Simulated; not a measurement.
Starting geometry of a relaxation of a model of amorphous Al$_{28}$O$_{44}$Si, as a machine-learned potential (CHGNet) left it. It is a model cell: composition and starting density were chosen by hand, and all elements were melted together.

```yaml
crystal:
  lattice:
    - [9.31406, 0.00000, 0.00000]
    - [0.00000, 9.31406, 0.00000]
    - [0.00000, 0.00000, 9.31406]
  atoms:
    - { symbol: Al, position: [0.86638, 0.01874, 0.25574] }
    - { symbol: Al, position: [0.03625, 0.32454, 0.27887] }
    - { symbol: Al, position: [0.35047, 0.89528, 0.89822] }
    - { symbol: Al, position: [0.36141, 0.96185, 0.46347] }
    - { symbol: Al, position: [0.51222, 0.19962, 0.69742] }
    - { symbol: Al, position: [0.79208, 0.97847, 0.72672] }
    - { symbol: Al, position: [0.57269, 0.48880, 0.86380] }
    - { symbol: Al, position: [0.96556, 0.58087, 0.07506] }
    - { symbol: Al, position: [0.88816, 0.68870, 0.80226] }
    - { symbol: Al, position: [0.70903, 0.83426, 0.40422] }
    - { symbol: Al, position: [0.06496, 0.09237, 0.02105] }
    - { symbol: Al, position: [0.75905, 0.50783, 0.56507] }
    - { symbol: Al, position: [0.45705, 0.00091, 0.19998] }
    - { symbol: Al, position: [0.88782, 0.24496, 0.52120] }
    - { symbol: Al, position: [0.15300, 0.82341, 0.20141] }
    - { symbol: Al, position: [0.73128, 0.34272, 0.14746] }
    - { symbol: Al, position: [0.80269, 0.25649, 0.84503] }
    - { symbol: Al, position: [0.30135, 0.31596, 0.17632] }
    - { symbol: Al, position: [0.30610, 0.67724, 0.59005] }
    - { symbol: Al, position: [0.53083, 0.55981, 0.36075] }
    - { symbol: Al, position: [0.03885, 0.60158, 0.46426] }
    - { symbol: Al, position: [0.66373, 0.80206, 0.02720] }
    - { symbol: Al, position: [0.22497, 0.10162, 0.72713] }
    - { symbol: Al, position: [0.02219, 0.91883, 0.55577] }
    - { symbol: Al, position: [0.56534, 0.78215, 0.69288] }
    - { symbol: Al, position: [0.57461, 0.22090, 0.35967] }
    - { symbol: Al, position: [0.29800, 0.37118, 0.53361] }
    - { symbol: Al, position: [0.06571, 0.43657, 0.73653] }
    - { symbol: O, position: [0.19038, 0.01591, 0.89808] }
    - { symbol: O, position: [0.32859, 0.46880, 0.07120] }
    - { symbol: O, position: [0.13577, 0.23927, 0.12010] }
    - { symbol: O, position: [0.82897, 0.69015, 0.99579] }
    - { symbol: O, position: [0.43945, 0.67431, 0.24533] }
    - { symbol: O, position: [0.43949, 0.80186, 0.52804] }
    - { symbol: O, position: [0.66234, 0.59308, 0.72364] }
    - { symbol: O, position: [0.53922, 0.01246, 0.37673] }
    - { symbol: O, position: [0.90728, 0.41813, 0.15632] }
    - { symbol: O, position: [0.71640, 0.87254, 0.20531] }
    - { symbol: O, position: [0.26132, 0.75649, 0.04141] }
    - { symbol: O, position: [0.18560, 0.28321, 0.69164] }
    - { symbol: O, position: [0.72561, 0.16733, 0.22372] }
    - { symbol: O, position: [0.59021, 0.40598, 0.26340] }
    - { symbol: O, position: [0.05715, 0.65583, 0.23432] }
    - { symbol: O, position: [0.22128, 0.35999, 0.34909] }
    - { symbol: O, position: [0.91342, 0.61195, 0.61867] }
    - { symbol: O, position: [0.68284, 0.14291, 0.75444] }
    - { symbol: O, position: [0.96133, 0.42532, 0.43484] }
    - { symbol: O, position: [0.40833, 0.04627, 0.75355] }
    - { symbol: O, position: [0.53748, 0.63493, 0.99030] }
    - { symbol: O, position: [0.70005, 0.37381, 0.95955] }
    - { symbol: O, position: [0.28954, 0.93549, 0.28131] }
    - { symbol: O, position: [0.02003, 0.95452, 0.14552] }
    - { symbol: O, position: [0.43711, 0.18982, 0.19910] }
    - { symbol: O, position: [0.95990, 0.16752, 0.35394] }
    - { symbol: O, position: [0.89821, 0.89051, 0.40393] }
    - { symbol: O, position: [0.19910, 0.01266, 0.56144] }
    - { symbol: O, position: [0.37935, 0.74580, 0.77219] }
    - { symbol: O, position: [0.43270, 0.22330, 0.51580] }
    - { symbol: O, position: [0.17752, 0.52596, 0.60620] }
    - { symbol: O, position: [0.95268, 0.85666, 0.73763] }
    - { symbol: O, position: [0.02740, 0.55314, 0.88575] }
    - { symbol: O, position: [0.68976, 0.88519, 0.58719] }
    - { symbol: O, position: [0.67892, 0.85731, 0.84240] }
    - { symbol: O, position: [0.14441, 0.76107, 0.49467] }
    - { symbol: O, position: [0.92329, 0.08367, 0.61842] }
    - { symbol: O, position: [0.41591, 0.52580, 0.50813] }
    - { symbol: O, position: [0.90694, 0.13796, 0.93761] }
    - { symbol: O, position: [0.70536, 0.31798, 0.50471] }
    - { symbol: O, position: [0.89232, 0.35436, 0.70570] }
    - { symbol: O, position: [0.69329, 0.63606, 0.42516] }
    - { symbol: O, position: [0.46815, 0.36326, 0.77686] }
    - { symbol: O, position: [0.48966, 0.92040, 0.03372] }
    - { symbol: Si, position: [0.38423, 0.63198, 0.08628] }
```

Calculation: PBE, scalar-relativistic without spin-orbit coupling (plane waves to 420 eV, PAW). Sampling: the zone centre alone; Fermi-Dirac width 0.02 eV; no spin polarisation. The cell is held.

Cut-offs for bonds: Al-Al 2.66 Å, Al-O 2.20 Å, Al-Si 2.55 Å, O-O 1.58 Å, O-Si 2.12 Å, Si-Si 2.60 Å. Two cations that share two anions don't count as bonded, nor two that share one unless they lie closer than Al-Al 2.59 Å, Al-Si 2.48 Å, Si-Si 2.38 Å.

What does the relaxation do?

The energy falls by 2 meV/atom in 8 steps, and the largest force component goes from 0.23 to 0.024 eV/Å. The calculation finished and met its thresholds. Stress components of up to 2.5 GPa stay. Mean coordination at one set of cut-offs (metal atoms count anions alone where O, N, F or Cl are present): Al 4.43 to 4.43, O 2.91 to 2.91, Si 4.00 to 4.00.

How do the atoms move (Å, apart from the cell's own change and a common shift)?


```json
[
 {"atom": "O35", "dx": "-0.17", "dy": "-0.04", "dz": "-0.07"},
 {"atom": "Al21", "dx": "-0.01", "dy": "-0.04", "dz": "0.15"},
 {"atom": "Al28", "dx": "0.06", "dy": "-0.08", "dz": "0.10"},
 {"atom": "Al9", "dx": "0.11", "dy": "0.02", "dz": "0.02"},
 {"atom": "O45", "dx": "-0.10", "dy": "0.03", "dz": "0.02"},
 {"atom": "Al10", "dx": "0.07", "dy": "-0.07", "dz": "-0.04"},
 {"atom": "Al12", "dx": "-0.10", "dy": "0.02", "dz": "0.00"},
 {"atom": "O33", "dx": "-0.10", "dy": "-0.01", "dz": "0.00"},
 {"atom": "O67", "dx": "0.00", "dy": "0.05", "dz": "0.09"},
 {"atom": "O69", "dx": "0.06", "dy": "-0.03", "dz": "0.05"},
 {"atom": "O30", "dx": "-0.07", "dy": "0.02", "dz": "-0.06"},
 {"atom": "O71", "dx": "-0.02", "dy": "-0.04", "dz": "0.08"},
 {"atom": "O59", "dx": "-0.01", "dy": "-0.01", "dz": "0.08"},
 {"atom": "O47", "dx": "0.07", "dy": "-0.01", "dz": "0.04"},
 {"atom": "O58", "dx": "0.03", "dy": "0.05", "dz": "0.04"},
 {"atom": "Al20", "dx": "-0.07", "dy": "0.01", "dz": "-0.02"},
 {"atom": "Al6", "dx": "-0.02", "dy": "-0.03", "dz": "-0.06"},
 {"atom": "O43", "dx": "0.03", "dy": "0.02", "dz": "-0.06"},
 {"atom": "O64", "dx": "-0.04", "dy": "-0.03", "dz": "0.05"},
 {"atom": "O62", "dx": "0.01", "dy": "-0.04", "dz": "-0.05"},
 {"atom": "O70", "dx": "-0.04", "dy": "-0.02", "dz": "-0.05"},
 {"atom": "O36", "dx": "-0.04", "dy": "0.05", "dz": "0.02"},
 {"atom": "Al14", "dx": "0.04", "dy": "0.04", "dz": "0.02"},
 {"atom": "O39", "dx": "0.01", "dy": "0.04", "dz": "-0.04"},
 {"atom": "O63", "dx": "0.01", "dy": "-0.03", "dz": "-0.05"},
 {"atom": "O42", "dx": "-0.05", "dy": "0.00", "dz": "0.01"},
 {"atom": "O53", "dx": "-0.01", "dy": "-0.01", "dz": "-0.05"},
 {"atom": "O31", "dx": "0.00", "dy": "0.04", "dz": "-0.03"},
 {"atom": "Al25", "dx": "0.00", "dy": "-0.03", "dz": "-0.04"},
 {"atom": "O68", "dx": "0.04", "dy": "0.03", "dz": "0.01"},
 {"atom": "Al5", "dx": "0.01", "dy": "0.00", "dz": "0.04"},
 {"atom": "O32", "dx": "0.02", "dy": "0.02", "dz": "-0.03"},
 {"atom": "Al4", "dx": "0.00", "dy": "-0.02", "dz": "-0.04"},
 {"atom": "O60", "dx": "0.04", "dy": "0.02", "dz": "0.00"},
 {"atom": "Si73", "dx": "-0.04", "dy": "0.01", "dz": "-0.02"},
 {"atom": "O40", "dx": "0.02", "dy": "-0.03", "dz": "0.01"},
 {"atom": "O44", "dx": "0.04", "dy": "0.01", "dz": "-0.01"},
 {"atom": "Al23", "dx": "0.02", "dy": "-0.03", "dz": "-0.02"},
 {"atom": "Al1", "dx": "0.02", "dy": "0.03", "dz": "0.00"},
 {"atom": "Al13", "dx": "0.03", "dy": "0.01", "dz": "-0.01"},
 {"atom": "O37", "dx": "-0.01", "dy": "0.01", "dz": "0.03"},
 {"atom": "O51", "dx": "0.02", "dy": "-0.02", "dz": "-0.03"},
 {"atom": "O65", "dx": "-0.02", "dy": "-0.01", "dz": "-0.03"},
 {"atom": "Al18", "dx": "0.02", "dy": "0.01", "dz": "-0.03"},
 {"atom": "O72", "dx": "0.02", "dy": "0.01", "dz": "-0.03"},
 {"atom": "O55", "dx": "0.02", "dy": "0.00", "dz": "-0.03"},
 {"atom": "O66", "dx": "-0.03", "dy": "0.01", "dz": "0.01"},
 {"atom": "Al15", "dx": "0.00", "dy": "0.00", "dz": "-0.03"},
 {"atom": "O34", "dx": "-0.01", "dy": "-0.02", "dz": "-0.02"},
 {"atom": "O61", "dx": "0.03", "dy": "-0.01", "dz": "0.02"},
 {"atom": "Al11", "dx": "0.03", "dy": "0.02", "dz": "0.00"},
 {"atom": "Al22", "dx": "0.00", "dy": "0.01", "dz": "-0.03"},
 {"atom": "Al19", "dx": "-0.01", "dy": "0.01", "dz": "0.03"},
 {"atom": "O46", "dx": "0.02", "dy": "-0.02", "dz": "0.01"},
 {"atom": "O56", "dx": "0.01", "dy": "-0.01", "dz": "-0.02"},
 {"atom": "O52", "dx": "0.01", "dy": "0.02", "dz": "-0.01"},
 {"atom": "O48", "dx": "0.02", "dy": "-0.02", "dz": "-0.01"},
 {"atom": "O50", "dx": "0.01", "dy": "0.02", "dz": "0.00"},
 {"atom": "O29", "dx": "0.01", "dy": "0.02", "dz": "-0.01"},
 {"atom": "Al16", "dx": "-0.02", "dy": "0.00", "dz": "0.02"},
 {"atom": "Al2", "dx": "0.02", "dy": "0.01", "dz": "0.00"},
 {"atom": "Al7", "dx": "-0.02", "dy": "-0.01", "dz": "0.01"},
 {"atom": "Al17", "dx": "0.00", "dy": "-0.01", "dz": "0.02"},
 {"atom": "O41", "dx": "-0.01", "dy": "0.00", "dz": "0.02"},
 {"atom": "Al26", "dx": "-0.02", "dy": "0.00", "dz": "0.02"},
 {"atom": "O54", "dx": "0.02", "dy": "0.01", "dz": "0.00"},
 {"atom": "Al24", "dx": "0.01", "dy": "0.01", "dz": "-0.02"},
 {"atom": "O49", "dx": "0.00", "dy": "0.00", "dz": "0.02"},
 {"atom": "O38", "dx": "-0.02", "dy": "-0.01", "dz": "-0.01"},
 {"atom": "Al3", "dx": "0.01", "dy": "0.01", "dz": "-0.01"},
 {"atom": "Al8", "dx": "0.00", "dy": "0.01", "dz": "0.01"},
 {"atom": "O57", "dx": "0.00", "dy": "0.01", "dz": "-0.01"},
 {"atom": "Al27", "dx": "0.00", "dy": "-0.01", "dz": "0.00"}
]
```
